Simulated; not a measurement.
Input and output of a self-consistent single point for Cs₂O (P1, 3 atoms in the cell) (unnamed code).

Level of theory: PBEsol, PAW files made with PBE (plane waves; the unnamed code).

The change in words: atoms moved at random. Reference geometry:
```xyz
3
Lattice="2.0990 1.2118 6.6980 -2.0990 1.2118 6.6980 0.0000 -2.4237 6.6980" Properties=species:S:1:pos:R:3 pbc="T T T"
Cs     0.0000     0.0000     5.1818
Cs     0.0000     0.0000    14.9122
O      0.0000     0.0000     0.0000
```

Reference input (self-consistent single point, DFT, PBEsol, plane waves, PAW files made with PBE): basis.ecutwfc = 420 eV; kpoints.mp_grid.grid = 8 8 8; hamiltonian.xc = pbesol; hamiltonian.pseudopotentials = {kind: paw} (the program's default PAW files); scf.occupations.method = fixed. This run's input differs from it in these lines:

Unnamed-code input:
```diff
@@ -7,5 +7,5 @@
   atoms:
-    - { symbol: Cs, position: [0.257880, 0.257880, 0.257880] }
-    - { symbol: Cs, position: [0.742120, 0.742120, 0.742120] }
-    - { symbol: O, position: [0.000000, 0.000000, 0.000000] }
+    - { symbol: Cs, position: [0.254129, 0.258779, 0.256815] }
+    - { symbol: Cs, position: [0.751620, 0.735487, 0.743520] }
+    - { symbol: O, position: [-0.005749, 0.005734, -0.000335] }
 basis:
```

The program printed (abridged):

```
SCF iter   1: F=—  HF=-11735.281031 eV  |F-HF|=—  |Δ(HF+E_count)|=         —  Δρ=1.24e-1  dr2=1.94e1  ethr=3.10e-3  ⟨swp⟩=5.7  Hψ=20683  notcnv=0  defer=468
all-band conjugate gradients solve this SCF's bands
   [... lines left out ...]
SCF iter   8: F=—  HF=-11733.311012 eV  |F-HF|=—  |Δ(HF+E_count)|=   9.27e-5  Δρ=7.73e-5  dr2=2.56e-5  ethr=3.11e-6  ⟨swp⟩=2.0  Hψ=5200  notcnv=0  defer=455
SCF iter   9: F=—  HF=-11733.311002 eV  |F-HF|=—  |Δ(HF+E_count)|=   9.84e-6  Δρ=6.70e-5  dr2=1.20e-5  ethr=1.07e-7  ⟨swp⟩=1.1  Hψ=4237  notcnv=0  defer=22
SCF iter  10: F=—  HF=-11733.311000 eV  |F-HF|=—  |Δ(HF+E_count)|=   1.84e-6  Δρ=9.51e-6  dr2=1.60e-7  ethr=4.98e-8  ⟨swp⟩=2.0  Hψ=4913  notcnv=0  defer=22
SCF iter  11: F=-11733.311000 eV  HF=-11733.311000 eV  |F-HF|=2.80e-10  |Δ(HF+E_count)|=   1.85e-9  Δρ=1.06e-6  dr2=2.24e-9  ethr=4.17e-10  ⟨swp⟩=6.5  Hψ=23139  notcnv=0
SCF 1 converged in 11 iterations: F = -11733.311000 eV  dr2 = 2.24e-9
Free energy (F): -11733.311000 eV
Internal energy: -11733.311000 eV  (E = F + TS)
E sigma→0 (E₀):  -11733.311000 eV
Fermi energy:    5.864683 eV
--- Forces (eV/Å), atoms counted from 1 ---
  atom   1  Cs     0.00425756     0.00116174     0.33155149
  atom   2  Cs    -0.03588518     0.00184276    -0.34085817
  atom   3  O      0.03162638    -0.00300445     0.00930655
--- Stress (GPa, compression-positive) ---
       -1.260984       0.028555      -0.082047
        0.028555      -1.263429       0.001917
       -0.082047       0.001917      -1.335541
  P = ⅓ Tr σ = -1.2867 GPa (-12.867 kbar)
  The stress holds the Pulay correction. Without it, at fixed plane waves, as pw.x and ABINIT print it: P = -1.3618 GPa
```

The run converged in 11 iterations. Against the reference run the free energy rises by 5.4 meV/atom, the pressure goes from -0.95 to -1.29 GPa, the largest force goes from 0.214 to 0.343 eV/Å and the gap on the mesh hardly changes (0.935 to 0.936 eV).

The starting cell comes from a database of computed structures (which also holds hypothetical and non-ambient phases and stackings), without a prior relaxation at this level. For this run, on top of that: atoms moved at random. The unnamed code's pressure includes its estimate of the finite-basis (Pulay) stress.
